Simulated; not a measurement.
## 4 layers of WSSe, started at parallel, shifted by (1/3,2/3) (WSSe trigonal-prismatic (1H); facing atoms over hollows or bridges)

These are PBE+D3(BJ) (plane waves to 420 eV, PAW) values and carry that method's errors. No spin–orbit coupling; with elements this heavy it can move edges by tenths of an eV. Its k-point mesh 12×12×1, Fermi–Dirac width 0.01 eV. A dipole correction is on.

```
Property                                                                  Value
-----------------------------------------------------------  ------------------
gap between facing atomic planes                             2.98, 2.98, 2.99 Å
step of the vacuum level across the stack (top less bottom)            -2.33 eV
PBE gap over the mesh and listed points off it                           closed
```

```
CELL_PARAMETERS angstrom
      3.22148     0.00000     0.00000
     -1.61074     2.78989     0.00000
      0.00000     0.00000    40.30000
ATOMIC_POSITIONS crystal
  S  0.66667 0.33333 0.22733
  W  0.33333 0.66667 0.26558
  Se 0.66667 0.33333 0.30812
  S  0.00000 0.00000 0.38217
  W  0.66667 0.33333 0.42036
  Se 0.00000 0.00000 0.46289
  S  0.33333 0.66667 0.53684
  W  0.00000 0.00000 0.57503
  Se 0.33333 0.66667 0.61757
  S  0.66667 0.33333 0.69188
  W  0.33333 0.66667 0.73008
  Se 0.66667 0.33333 0.77273
```
